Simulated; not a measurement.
Base system: Ta in the bcc (W type) structure (space group Im-3m, No. 229; a = 3.282 Å).

It is then changed as follows: every Ta is replaced by Fe; the structure is relaxed again.

Levels (PAW, earlier PAW set): PBEsol (420 eV, no spin-orbit coupling); r2SCAN (500 eV, scalar-relativistic without spin-orbit coupling).

The geometry is relaxed with PBEsol.

```
Item                               Result
--------------------------  -------------
PBEsol magnetic state       ferromagnetic
PBEsol largest site moment        2.12 μB
PBEsol pressure                   0.0 GPa
```

With r2SCAN at the same geometry, the magnetic state remains ferromagnetic; the largest site moment rises by 0.564 μB to 2.69 μB; the pressure goes from zero to 18.1 GPa.

Other magnetic orders, which the real material may have, were not ruled out. Single points use the geometry relaxed with PBEsol. Their cutoffs differ, which shifts pressures a little. Stability against distortions was not tested. Spin-polarised in the final run: PBEsol Fe and r2SCAN Fe; the other runs are not.
